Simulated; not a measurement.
Starting structure for Co on the 1x1 (10-10) surface of wurtzite AlN (cut with top plane Al + N), one in a 2x1 cell, started at the site 'hollow Al'.

Host crystal: wurtzite AlN, with a band gap (PBE, scalar-relativistic without spin-orbit coupling).

```
CELL_PARAMETERS angstrom
      6.26051     0.00000     0.00000
      0.00000     5.01816     0.00000
      0.00000     0.00000    28.50000
ATOMIC_POSITIONS crystal
  Al 0.25000 0.02241 0.35083
  Al 0.75000 0.02241 0.35083
  N  0.25000 0.37314 0.34316
  N  0.75000 0.37314 0.34316
  Al 0.00000 0.48987 0.37024
  Al 0.50000 0.48987 0.37024
  N  0.00000 0.87145 0.37292
  N  0.50000 0.87145 0.37292
  Al 0.00000 0.99850 0.43815
  Al 0.50000 0.99850 0.43815
  N  0.00000 0.37756 0.43675
  N  0.50000 0.37756 0.43675
  Al 0.25000 0.49439 0.46754
  Al 0.75000 0.49439 0.46754
  N  0.25000 0.87668 0.46832
  N  0.75000 0.87668 0.46832
  Al 0.25000 0.99439 0.53246
  Al 0.75000 0.99439 0.53246
  N  0.25000 0.37668 0.53168
  N  0.75000 0.37668 0.53168
  Al 0.00000 0.49850 0.56185
  Al 0.50000 0.49850 0.56185
  N  0.00000 0.87756 0.56325
  N  0.50000 0.87756 0.56325
  Al 0.00000 0.98987 0.62976
  Al 0.50000 0.98987 0.62976
  N  0.00000 0.37145 0.62708
  N  0.50000 0.37145 0.62708
  Al 0.25000 0.52241 0.64917
  Al 0.75000 0.52241 0.64917
  N  0.25000 0.87314 0.65684
  N  0.75000 0.87314 0.65684
  Co 0.12500 0.12230 0.71087
```

Calculation: PBE (plane waves to 420 eV, PAW).

Set-up: 33 atoms, 8.9 Å thick at the start under the adsorbate (thin: gaps and levels are the slab's own); mesh 3x4x1; 0.01 eV smearing; dipole correction on; 16 atoms held, the rest relaxed; no symmetry held; spin-polarised, no spin-orbit, no U, no dispersion correction. Held atoms (counted from 1): 1, 2, 3, 4, 5, 6, 7, 8, 9, 10, 11, 12, 13, 14, 15, 16.

### Question
Which atoms move most when this structure relaxes, how far, and what energy is gained?

### Answer
the energy falls by 0.87 eV. The run ends with a moment of 3.0 μB a cell. At the end it is bonded to Al + N. In PBE it is, or lies within 0.03 eV of, the lowest of the starts that converged. Moves over a fifth of the largest (Å, atoms counted from 1):

| atom | Δx | Δy | Δz |
|---|---|---|---|
| Co33 | 0.78 | -0.17 | 0.05 |
| Al29 | 0.00 | -0.17 | 0.30 |

Path of the relaxation:

| step | E − E_final (eV) |
|---|---|
| 1 | 0.875 |
| 2 | 0.382 |
| 3 | 0.130 |
| 4 | 0.047 |
| 5 | 0.009 |
| 6 | 0.001 |
| 7 | 0.000 |
